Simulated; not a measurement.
A bare Al wire along [110], 7 atoms a period, off equilibrium:

```xyz
7
Lattice="17.0000 0.0000 0.0000 0.0000 15.5000 0.0000 0.0000 0.0000 2.8567" Properties=species:S:1:pos:R:3 pbc="T T T"
Al     5.6433     7.7500     2.8567
Al     7.0716     5.7300     1.4284
Al     7.0716     9.7700     1.4284
Al     8.5000     7.7500     0.0000
Al     9.9284     5.7300     1.4284
Al     9.9284     9.7700     1.4284
Al    11.3567     7.7500     0.0000
```

Calculation: PBE (plane waves to 420 eV, PAW). Mesh 1×1×22. No spin polarisation. It repeats along c; a and b span vacuum. An idealised model, cut from the bulk lattice. Fermi–Dirac width 0.05 eV.

What forces act on the atoms (eV/Å, in the order given)?


| atom | Fx | Fy | Fz |
|---|---|---|---|
| Al1 | 0.074 | 0.000 | 0.000 |
| Al2 | 0.381 | 0.025 | 0.000 |
| Al3 | 0.381 | -0.025 | 0.000 |
| Al4 | 0.000 | 0.000 | 0.000 |
| Al5 | -0.381 | 0.025 | 0.000 |
| Al6 | -0.381 | -0.025 | 0.000 |
| Al7 | -0.074 | 0.000 | 0.000 |
